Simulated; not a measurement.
The starting structures come from a database of crystals and need not be the phases stable at ambient conditions.

By PBEsol, the system below comes out a metal.

Given:

```
CELL_PARAMETERS angstrom
      3.74268     0.00000     0.00000
      0.00000     3.74268     0.00000
      1.87134    -1.87134     1.87134
ATOMIC_POSITIONS crystal
  Sb 0.00000 0.00000 0.00000
```

Space group of this cell: Im-3m, bcc (W type). The cell is taken as given; by PBEsol its mean pressure is -0.7 GPa.

Method: PBEsol (plane waves, PAW).

Varied: the period of the mesh across the current. Costs are rough processor-time ratios of whole runs on one shared host; the tightest setting serves as the reference and is not exact either. The current runs along the normal of (001).

| setting | rough cost against the tightest | ballistic conductance per area (both spins) (× 10¹⁵ S/m²) |
|---|---|---|
| 8×8 | about 1/9 | 1.43 |
| 12×12 | about 1/8 | 1.40 |
| 18×18 | about 1/6 | 1.43 |
| 30×30 | about 1/3 | 1.44 |
| 54×54 | 1 | ? |

### Question
Estimate from the trend what the tightest setting gives. Which is the loosest setting from which on the ballistic conductance per area (both spins) stays within 0.14 × 10¹⁵ S/m² of that, and at what cost?

### Answer
The tightest setting gives 1.42 × 10¹⁵ S/m². 8×8 suffices; its cost against the tightest setting's is about 1/9. Every setting of the series meets this tolerance; the loosest misses by 0.013 × 10¹⁵ S/m².
